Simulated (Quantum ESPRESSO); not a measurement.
Input and output of a self-consistent single point for HfAu2 (I4/mmm, 3 atoms in the cell) (Quantum ESPRESSO)

Method of the run: LDA (PZ), GBRV 1.5 ultrasoft (LDA) pseudopotentials (plane waves; Quantum ESPRESSO 7.5).

Input as run:

```fortran
&CONTROL
 calculation = 'scf'
 prefix = 'pwscf'
 outdir = './work'
 pseudo_dir = './'
 tprnfor = .true.
 tstress = .true.
/
&SYSTEM
 ibrav = 0
 nat = 3
 ntyp = 2
 ecutwfc = 40
 ecutrho = 320
 occupations = 'smearing'
 smearing = 'marzari-vanderbilt'
 degauss = 0.0036749
/
&ELECTRONS
 conv_thr = 1.0d-10
 mixing_beta = 0.7
/
ATOMIC_SPECIES
Hf   178.4900  hf_lda_v1.uspp.F.UPF
Au   196.9666  au_lda_v1.uspp.F.UPF
CELL_PARAMETERS {angstrom}
  -1.772855000     1.772855000     4.356300000
   1.772855000    -1.772855000     4.356300000
   1.772855000     1.772855000    -4.356300000
ATOMIC_POSITIONS {bohr}
Hf    0.000000000    0.000000000    0.000000000
Au    0.000000000    0.000000000   10.987535915
Au    0.000000000    0.000000000    5.476891919
K_POINTS {automatic}
12 12 12  1 1 1
```

Log, with long lists cut:

```
     Message from routine setup:
     using ibrav=0 with symmetry is DISCOURAGED, use correct ibrav instead
     G-vector sticks info
     --------------------
     sticks:   dense  smooth     PW     G-vecs:    dense   smooth      PW
     Sum        1977     995    313                35679    12605    2363

     bravais-lattice index     =            0
     lattice parameter (alat)  =       9.4983  a.u.
     unit-cell volume          =     369.5905 (a.u.)^3
     number of atoms/cell      =            3
     number of atomic types    =            2
     number of electrons       =        34.00
     number of Kohn-Sham states=           21
     kinetic-energy cutoff     =      40.0000  Ry
     charge density cutoff     =     320.0000  Ry
     scf convergence threshold =      1.0E-10
     mixing beta               =       0.7000
     number of iterations used =            8  plain     mixing
     Exchange-correlation= SLA  PZ   NOGX NOGC
                           (   1   1   0   0   0   0   0)

     crystal axes: (cart. coord. in units of alat)
               a(1) = (  -0.352718   0.352718   0.866707 )
               a(2) = (   0.352718  -0.352718   0.866707 )
               a(3) = (   0.352718   0.352718  -0.866707 )

     reciprocal axes: (cart. coord. in units 2 pi/alat)
               b(1) = (  0.000000  1.417563  0.576897 )
               b(2) = (  1.417563  0.000000  0.576897 )
               b(3) = (  1.417563  1.417563  0.000000 )

     ./hf_lda_v1.uspp.F.UPF
     Pseudo is Ultrasoft + core correction, Zval = 12.0
     Using radial grid of  921 points,  8 beta functions with:
     Q(r) pseudized with  6 coefficients,  rinner =    1.200   1.200   1.200
                                                       1.200   1.200   1.200
                                                       1.200

     ./au_lda_v1.uspp.F.UPF
     Pseudo is Ultrasoft + core correction, Zval = 11.0
     Using radial grid of  985 points,  7 beta functions with:
     Q(r) pseudized with  6 coefficients,  rinner =    1.900   1.900   1.900
                                                       1.900   1.900   1.900
                                                       1.900

     atomic species   valence    mass     pseudopotential
     Hf               12.00   178.49000     Hf( 1.00)
     Au               11.00   196.96660     Au( 1.00)

     16 Sym. Ops., with inversion, found

   Cartesian axes

     site n.     atom                  positions (alat units)
         1        Hf     tau(   1) = (   0.0000000   0.0000000   0.0000000  )
         2        Au     tau(   2) = (   0.0000000   0.0000000   1.1567932  )
         3        Au     tau(   3) = (   0.0000000   0.0000000   0.5766198  )

     number of k points=   159  Marzari-Vanderbilt smearing, width (Ry)=  0.0037

     Number of k-points >= 100: set verbosity='high' to print them.

     Dense  grid:    35679 G-vectors     FFT dimensions: (  60,  60,  60)

     Smooth grid:    12605 G-vectors     FFT dimensions: (  40,  40,  40)

     Initial potential from superposition of free atoms

     starting charge      31.9998, renormalised to      34.0000

     negative rho (up, down):  1.134E-01 0.000E+00

     Self-consistent Calculation

     iteration #  1     ecut=    40.00 Ry     beta= 0.70
     Davidson diagonalization with overlap
     ethr =  1.00E-02,  avg # of iterations =  2.0

     negative rho (up, down):  1.081E-01 0.000E+00

     total energy              =    -386.74660676 Ry
     estimated scf accuracy    <       3.50130662 Ry

     iteration #  2     ecut=    40.00 Ry     beta= 0.70
     Davidson diagonalization with overlap
     ethr =  1.00E-02,  avg # of iterations =  3.2

     negative rho (up, down):  1.091E-01 0.000E+00

     total energy              =    -387.72955583 Ry
     estimated scf accuracy    <       5.39872895 Ry

     iteration #  3     ecut=    40.00 Ry     beta= 0.70
     Davidson diagonalization with overlap
     ethr =  1.00E-02,  avg # of iterations =  2.2

     negative rho (up, down):  1.120E-01 0.000E+00

     total energy              =    -388.49718385 Ry
     estimated scf accuracy    <       0.08140654 Ry

   [... 9 blocks of this kind left out ...]

     iteration # 13     ecut=    40.00 Ry     beta= 0.70
     Davidson diagonalization with overlap
     ethr =  2.69E-11,  avg # of iterations =  1.3

     negative rho (up, down):  1.121E-01 0.000E+00

     total energy              =    -388.55110751 Ry
     estimated scf accuracy    <          2.5E-09 Ry

     iteration # 14     ecut=    40.00 Ry     beta= 0.70
     Davidson diagonalization with overlap
     ethr =  7.32E-12,  avg # of iterations =  2.7

     negative rho (up, down):  1.121E-01 0.000E+00

     End of self-consistent calculation

     Number of k-points >= 100: set verbosity='high' to print the bands.

     the Fermi energy is    16.3380 ev

!    total energy              =    -388.55110751 Ry
     estimated scf accuracy    <          3.3E-11 Ry
     smearing contrib. (-TS)   =      -0.00000508 Ry
     internal energy E=F+TS    =    -388.55110243 Ry

     The total energy is F=E-TS. E is the sum of the following terms:
     one-electron contribution =       4.95310973 Ry
     hartree contribution      =      29.41557958 Ry
     xc contribution           =    -199.40199980 Ry
     ewald contribution        =    -223.51779193 Ry

     convergence has been achieved in  14 iterations

     negative rho (up, down):  1.121E-01 0.000E+00

     Forces acting on atoms (cartesian axes, Ry/au):

     atom    1 type  1   force =     0.00000000    0.00000000    0.00000000
     atom    2 type  2   force =     0.00000000    0.00000000    0.00075966
     atom    3 type  2   force =    -0.00000000    0.00000000   -0.00075966

     Total force =     0.001074     Total SCF correction =     0.000029

     negative rho (up, down):  1.121E-01 0.000E+00
          total   stress  (Ry/bohr**3)                   (kbar)     P=      -79.82
  -0.00051569   0.00000000   0.00000000          -75.86        0.00        0.00
   0.00000000  -0.00051569   0.00000000            0.00      -75.86        0.00
   0.00000000   0.00000000  -0.00059642            0.00        0.00      -87.74

   JOB DONE.
```

The run converged in 14 iterations.

The starting cell comes from a database of computed structures (which also holds hypothetical and non-ambient phases and stackings), without a prior relaxation at this level. With a pressure of about -8 GPa the cell is away from its equilibrium volume at this level.

Cost on one core of a shared machine: roughly 4 min.
